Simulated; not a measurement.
## NaF: response to strain

The reference is NaF in the rock salt structure (space group Fm-3m, No. 225; a = 4.701 Å). Axes: x, y, z lie along the cube axes.

Strains are applied to the cell and any free atomic positions relax.

Computed with DFT with PBE, PAW potentials and a 420 eV plane-wave cutoff, no spin-orbit coupling.

Notes on the quantities. energy relative to the base: free energy F.

```csv
variant,energy relative to the base,band gap,volume per atom
base,0 meV/atom,6.09 eV,12.99 Å³
tensor shear ε_xy = +1.14 %,+0.6 meV/atom,6.06 eV,12.99 Å³
tensor shear ε_xy = +1.43 %,+0.9 meV/atom,6.05 eV,12.98 Å³
tensor shear ε_xy = +0.86 %,+0.3 meV/atom,6.06 eV,12.99 Å³
tensor shear ε_xy = +1.71 %,+1.3 meV/atom,6.04 eV,12.98 Å³
tensor shear ε_xy = +0.57 %,+0.1 meV/atom,6.07 eV,12.99 Å³
tensor shear ε_xy = +2.00 %,___,___,12.98 Å³
tensor shear ε_xy = +0.29 %,0.0 meV/atom,6.08 eV,12.99 Å³
```

Question: What belongs in the blanks?

Answer: 
- tensor shear ε_xy = +2.00 %, energy relative to the base: +1.8 meV/atom
- tensor shear ε_xy = +2.00 %, band gap: 6.03 eV

No phonon test of stability was made.
